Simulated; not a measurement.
## L1₂ (Cu3Au-type) Pt₃Co, magnetic moment

Reference value: 1.64 μB (measured, temperature not stated, Co site; as tabulated in Paudyal et al. (2004), arXiv:cond-mat/0312215).

```json
[
 {"level (code)": "LDA", "value (μB)": "1.80", "cell (Å³/atom)": "13.73"},
 {"level (code)": "PBE", "value (μB)": "(withheld)", "cell (Å³/atom)": "14.66"},
 {"level (code)": "PBEsol", "value (μB)": "(withheld)", "cell (Å³/atom)": "14.05"},
 {"level (code)": "RPBE", "value (μB)": "1.97", "cell (Å³/atom)": "14.06"},
 {"level (code)": "r²SCAN", "value (μB)": "(withheld)", "cell (Å³/atom)": "14.06"},
 {"level (code)": "B3LYP (VWN-RPA form)", "value (μB)": "2.42", "cell (Å³/atom)": "15.35"},
 {"level (code)": "HSE06", "value (μB)": "2.49", "cell (Å³/atom)": "14.60"},
 {"level (code)": "PBE0", "value (μB)": "2.49", "cell (Å³/atom)": "14.62"},
 {"level (code)": "r²SCANh", "value (μB)": "2.41", "cell (Å³/atom)": "14.50"}
]
```

Task: What belongs in the gaps?

Result: 
- PBE, value (μB): 2.01
- PBEsol, value (μB): 1.92
- r²SCAN, value (μB): 2.25

Differences against the reference: LDA +0.16 μB, PBE +0.37 μB, PBEsol +0.28 μB, RPBE +0.33 μB, r²SCAN +0.61 μB, B3LYP (VWN-RPA form) +0.78 μB, HSE06 +0.85 μB, PBE0 +0.85 μB, r²SCANh +0.77 μB.

Of the ranked levels LDA (+0.16 μB) comes nearest. Once the reference is moved by up to 0.10 μB (a margin picked here for doubts on the reference and the settings, and for temperature and zero-point motion) and values within 0.02 μB count as equal, the farthest can be PBE0 (+0.85 μB) or HSE06 (+0.85 μB). All 9 levels lie above the reference.

Computed moments are spin moments: for ferromagnetic elements the cell's total per atom, else within a sphere about the site; measured ones can hold an orbital part. Other magnetic orders were not compared. Spin-polarised runs: LDA (parallel moments), PBE (parallel moments), PBEsol (parallel moments), RPBE (parallel moments), r²SCAN (parallel moments), B3LYP (VWN-RPA form) (parallel moments), HSE06 (parallel moments), PBE0 (parallel moments), r²SCANh (parallel moments). Density-functional levels without +SOC have no spin–orbit coupling. Values are at the level's own relaxed cell; RPBE at the measured cell; r²SCAN at the measured cell. Cutoffs and k meshes differ between the levels. The program's density-functional and Hartree–Fock values are scalar-relativistic unless marked +SOC, with PAW data made under PBE.

Differences are worked out from the printed values.
